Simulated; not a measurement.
## Effect of x(Ru) = 0.5, 6 atoms, C2/m (arrangement B) on TiS2

Take TiS2 in the CdI2 type structure (space group P-3m1, No. 164; a = 3.2979 Å, c = 5.3399 Å; layered, stacked along the Cartesian z axis) as the base.

The other end (x = 1) is TiRu$_{2}$ (space group P-3m1, No. 164; a hypothetical phase, not in the database extracts checked): 13.80 Å³/atom, gap zero; this end may not be an ambient phase.

Perturbation: Ru replaces 50.0 % of the S, ordered in a cell of 6 atoms (starting symmetry C2/m) and fully relaxed.

Level of theory: plane-wave PAW DFT at the PBEsol-D3(BJ) level (unnamed code 420 eV), spin-orbit coupling left out, earlier PAW set. Γ-centred 15×15×11 mesh, Fermi–Dirac width 0.05 eV, for the changed cell.

```tsv
quantity	base	changed	shift
volume per atom	16.77 Å³	13.10 Å³	-3.67 Å³
density	3.70 g/cm³	7.65 g/cm³	+3.95 g/cm³
shortest interatomic distance	2.384 Å	2.340 Å	-0.044 Å
band gap	zero	zero	–
mixing energy (to 0.01 eV only: unlike meshes or grids) (against an end that may be hypothetical)	–	+0.13 eV/atom	–
deviation of the volume from the linear (Vegard-type) interpolation	–	-14.3 %	–
```

Each cell is one ordered arrangement of few atoms, which overstates ordering effects compared with a random alloy. Stability against distortions was not tested. All final runs are without spin polarisation. TiRu2 changed shape or symmetry markedly on relaxing and may have left the parent's structure type. Under x(Ru) = 0.5, 6 atoms, C2/m the cell changed shape so far that it is another structure. The D3 term's C6 switches between coordination references near this geometry, which can add small steps to energies. A zero or small gap of TiS2 can be the functional's error rather than a property of the material.
